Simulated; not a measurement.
# By hand: energy of the reaction between neutral defects in HfO2 (P2₁/c)

This concerns the energy of the reaction between neutral defects in HfO2 (P2₁/c). Reaction: cell B → cell A + 1/2 O2 (gas). A negative value means that the right-hand side lies lower.

A: a supercell of 96 sites of HfO2 (P2₁/c) with F on an O site (3 Hf at 2.18–2.30 Å); partly filled levels with PBE (the host is an insulator; the odd electron comes from the defect); an odd number of electrons; spin state with PBE: no moments.

B: a supercell of 96 sites of HfO2 (P2₁/c) with F off the lattice sites (5 O at 2.15–2.56 Å and 3 Hf at 2.24–2.46 Å); an odd number of electrons; spin state with PBE: parallel moments, net moment 1.0 μB a cell.

The program with PAW potentials; structures come from PBE relaxations, nuclei static, no net charge. The program runs with its default PAW set. Other levels take these structures. The lattices are those relaxed with PBE, so at other levels the solids can be strained, which adds to the spread. Larger cells are relaxed from a start prepared with the learned potential CHGNet till forces fall under 0.03 eV/Å, which some starts already meet. A dispersion term (D3(BJ), or D4 for r2SCAN) was computed beside these levels and is taken off wherever the name lacks it. Spin-orbit coupling is left out. Spin states are those reached from the starting moments, not proven ground states.

Total energies of the cells in eV, at zero smearing width. They compare only within one column; the weights balance every element.

```csv
cell,atoms,weight,PBE,PBE+D3(BJ)
A: HfO2:F_O,96,+1,-539812.89447,-539833.96929
B: HfO2:F_i,97,−1,-540379.01695,-540400.32545
O2 (gas),2,+1/2,-1129.93688,-1129.94420
```

PBE: (-539812.89447) − (-540379.01695) + 1/2 × (-1129.93688) = 1.154 eV.

PBE+D3(BJ): (-539833.96929) − (-540400.32545) + 1/2 × (-1129.94420) = 1.384 eV.

What follows from the PBE value: Per mole of the reaction as written, 1.154 eV × 96.485 = 111.3 kJ.
